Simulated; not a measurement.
```xyz
24
Lattice="16.5000 0.0000 0.0000 0.0000 17.5000 0.0000 0.0000 0.0000 5.2020" Properties=species:S:1:pos:R:3 pbc="T T T"
Si     6.7190     7.8661     0.0202
C      6.7384     7.8773     1.9206
Si     6.7190     9.6339     2.6212
C      6.7384     9.6227     4.5216
Si     8.2500     6.9822     2.6212
C      8.2500     7.0046     4.5216
Si     8.2500    10.5178     0.0202
C      8.2500    10.4954     1.9206
Si     9.7810     7.8661     0.0202
C      9.7616     7.8773     1.9206
Si     9.7810     9.6339     2.6212
C      9.7616     9.6227     4.5216
H      5.4742     7.1474     4.7869
H      5.8319     7.3539     2.2668
H      5.4742    10.3526     2.1859
H      5.8319    10.1461     4.8678
H      8.2500     5.5448     2.1859
H      8.2500     5.9579     4.8678
H      8.2500    11.9552     4.7869
H      8.2500    11.5421     2.2668
H     11.0258     7.1474     4.7869
H     10.6681     7.3539     2.2668
H     11.0258    10.3526     2.1859
H     10.6681    10.1461     4.8678
```

Levels: PBE (plane waves to 420 eV, PAW); r2SCAN (plane waves to 500 eV, PAW); HSE06. Unmarked values and the geometry are of the first. Mesh 1×1×6. No spin polarisation. One-dimensional cell, images about 11 Å apart. A model structure. Only distortions within the start's symmetry and period were free. HSE06 ran on a 1×1×4 mesh and at PBE's edge points. Buckling under compression is shut out by symmetry and the short period.

Question: Say what this body is, and give its properties.

Answer: H-capped wurtzite SiC nanowire along [0001], 12 atoms a period besides the caps. An idealised model, cut from the bulk lattice.
```
Item                                                                                     Result
---------------------------------------------------------  ------------------------------------
largest distance between nuclei across the axis                                          6.41 Å
energy over the bulk wurtzite SiC and H2 molecule          -30 meV per atom other than the caps
PBE gap                                                                    4.69 eV, direct at Γ
electron mass along the axis (PBE)                                                      0.44 mₑ
hole mass along the axis (PBE)                                                           1.3 mₑ
valence and conduction edges under the vacuum level (PBE)                      6.02 and 1.33 eV
r2SCAN gap at this geometry                                                             5.18 eV
HSE06 gap at this geometry                                                              5.77 eV
axial stiffness dF/dε                                                                     92 nN
```
